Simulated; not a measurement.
ZnS under load (space group I-4m2), r2SCAN with spin-orbit coupling, rigid bands. Condition of this run: biaxial stress xx = yy = 2 GPa (compression positive) (the target of the relaxation). Band gap 2.70 eV, N_c = 2.38e18 cm⁻³ and N_v = 2.66e19 cm⁻³ at 300 K, conductivity masses along x (a = (0.00, 2.64, 2.76) Å; b = (2.64, 0.00, 2.76) Å; c = (2.64, 2.64, 0.00) Å) of 0.208 mₑ (electrons) and 0.651 mₑ (holes). Take k_BT = 0.02585 eV.

**Question.** What thermal injection velocity √(2k_BT/πm) limits a ballistic channel along the direction named?

**Answer.** 1.18e7 cm/s for electrons and 6.67e6 cm/s for holes, a ratio of √(m_h/m_e) = 1.77, for dilute carriers.

**Question.** Find the intrinsic carrier density and the intrinsic Fermi level.

**Answer.** n_i = √(N_c N_v) exp(−E_g/2k_BT) = 7.96e18 × exp(−52.22) = 1.7e-4 cm⁻³. The level lies (k_BT/2) ln(N_v/N_c) = 31 meV from mid-gap (positive towards the conduction band). Each 0.1 eV added to the gap lowers n_i by a factor of 6.9.

**Question.** A film of it is 5 nm thick, with its normal along the direction named. Estimate the confinement energies in an infinite well.

**Answer.** ħ²π²/(2m t²) = 0.376 eV·nm²/(m/mₑ × t²) gives 72.3 meV for electrons and 23.1 meV for holes, so the gap would widen to about 2.80 eV. Finite barriers and nonparabolic bands lower this, and with several valleys or bands the heaviest mass along the normal sets the lowest level, not this average.

Rigid bands with the computed gap; masses take one relaxation time for all states.
